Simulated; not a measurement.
A structure of In-slab on GaN-ML (a run towards one local minimum of the spacing) (with Ga/N of the lower layer towards In of the upper; GaN-ML a predicted or substrate-bound sheet, here free; layers strained to one cell) off equilibrium:

```yaml
crystal:
  lattice:
    - [3.20705, 0.00000, 0.00000]
    - [-1.60352, 2.77738, 0.00000]
    - [0.00000, 0.00000, 29.24100]
  atoms:
    - { symbol: Ga, position: [0.33333, 0.66667, 0.30779] }
    - { symbol: N, position: [0.66666, 0.33333, 0.30779] }
    - { symbol: In, position: [0.66666, 0.33333, 0.41380] }
    - { symbol: In, position: [0.33333, 0.66667, 0.50660] }
    - { symbol: In, position: [0.00000, 0.00000, 0.59940] }
    - { symbol: In, position: [0.66666, 0.33333, 0.69220] }
```

These are PBE (plane waves to 420 eV, PAW) values and carry that method's errors. Spin–orbit coupling is left out. Its k-point mesh 15×15×1, Fermi–Dirac width 0.05 eV. A dipole correction is on.

### Question
What forces act on the atoms (eV/Å, in the order given)?

### Answer
| atom | Fx | Fy | Fz |
|---|---|---|---|
| Ga1 | 0.000 | 0.000 | 0.039 |
| N2 | 0.000 | 0.000 | -0.225 |
| In3 | 0.000 | 0.000 | -0.183 |
| In4 | 0.000 | 0.000 | 0.183 |
| In5 | 0.000 | 0.000 | -0.080 |
| In6 | 0.000 | 0.000 | 0.265 |
